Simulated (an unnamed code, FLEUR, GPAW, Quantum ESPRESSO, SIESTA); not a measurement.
## RbRuF₆ (R-3m, 8 atoms in the cell) computed with different codes at matched settings

Self-consistent single point, at a second geometry (lattice scaled by 0.98). First geometry:

```yaml
crystal:
  lattice:
    - [3.78830, 2.18717, 2.48184]
    - [-3.78830, 2.18717, 2.48184]
    - [0.00000, -4.37435, 2.48184]
  atoms:
    - { symbol: Rb, position: [0.50000, 0.50000, 0.50000] }
    - { symbol: Ru, position: [0.00000, 0.00000, 0.00000], spin: 2.0 }
    - { symbol: F, position: [0.25993, 0.25993, 0.91880] }
    - { symbol: F, position: [0.74008, 0.74008, 0.08120] }
    - { symbol: F, position: [0.91880, 0.25993, 0.25993] }
    - { symbol: F, position: [0.08120, 0.74008, 0.74008] }
    - { symbol: F, position: [0.25993, 0.91880, 0.25993] }
    - { symbol: F, position: [0.74008, 0.08120, 0.74008] }
```
(The spins are starting values, not results.)

Shared settings, as the unnamed code writes them: kpoints.mp_grid.grid = 3 3 3; scf.occupations.method = fermi_dirac; scf.occupations.width = 0.05 eV. Potentials and cutoffs stand in the table.

```csv
code,model,ΔF from the first geometry (meV/atom),pressure (GPa),largest force (eV/Å),gap on the mesh (eV),size of the net moment (μB/atom),cutoff
Quantum ESPRESSO,"LDA (PZ), GBRV 1.5 ultrasoft (LDA) pseudopotentials",21.2,7.07,1.594,0.970,0.38,40 Ry
GPAW,"LDA (Perdew-Wang 92), GPAW PAW datasets LDA (gpaw-data 1.0.1)",6.8,–,0.974,0.979,0.37,950 eV
FLEUR,"LDA (Perdew-Zunger), all-electron FLAPW (FLEUR), scalar-relativistic valence",16.1,–,1.257,0.930,0.38,Kmax 4.8 1/bohr
SIESTA,"LDA PW92, numerical atomic orbitals DZP, PseudoDojo LDA standard norm-conserving potentials (rewritten from UPF to PSML)",20.9,7.93,2.159,0.938,0.37,grid 350 Ry
unnamed code,"LDA (PW92), PAW files made with PBE",18.5,6.47,1.481,–,0.37,420 eV
```

A dash marks a value that a program does not give, or that is left out as unsure.

No gap is tabulated for the unnamed code: it is not read from that output, or partly filled or unconverged empty levels leave it unsure.

Gaps are read on the mesh.

On the unnamed code's run: with one magnetic atom in the cell only a parallel order is possible.

The spread over the programs that give each value: ΔF from the first geometry within 14.4 meV/atom (mostly from GPAW, whose 6.8 lies far below the 16.1 to 21.2 of the others; the cause was not tested, and this value should not be relied on); pressure within 1.46 GPa; largest force within 1.185 eV/Å; gap on the mesh within 0.049 eV; the net moments agree (about 3 μB per cell in each program; 0.37 and 0.38 μB/atom differ only by rounding).

SIESTA uses small atom-centred bases, whose incompleteness enters pressures, forces and empty levels differently from a plane-wave cutoff. FLEUR treats all electrons, but the usual bases taken here (sphere radii, linearisation, local orbitals, empty states) were not tested for convergence, so the values are no reference for the others. The unnamed code's pressure is given at a fixed set of plane waves, as the other plane-wave codes print theirs; with its correction for the finite basis it is 7.04 GPa (the shift of 0.58 GPa shows how far the cutoff is from converged). The pressure of GPAW is left out: its cutoff lies under the one at which its stress was checked. The same LDA comes in different parametrisations, which differ slightly. In the pressure, SIESTA (by 1.16) lies more than 1 GPa from the median of the plane-wave programs.

The shared mesh is coarse (it stands for a supercell whose shortest vector is 15 Å), and convergence in it was not tested.

The starting cell comes from a database of computed structures (which also holds hypothetical and non-ambient phases and stackings), without a prior relaxation at this level. Its lattice was rescaled by a random factor within 2.5 % of one. For this run, on top of that: lattice scaled by 0.98.

Left out of this page: ABINIT (failed or unconverged).

Keys are those of the unnamed code.
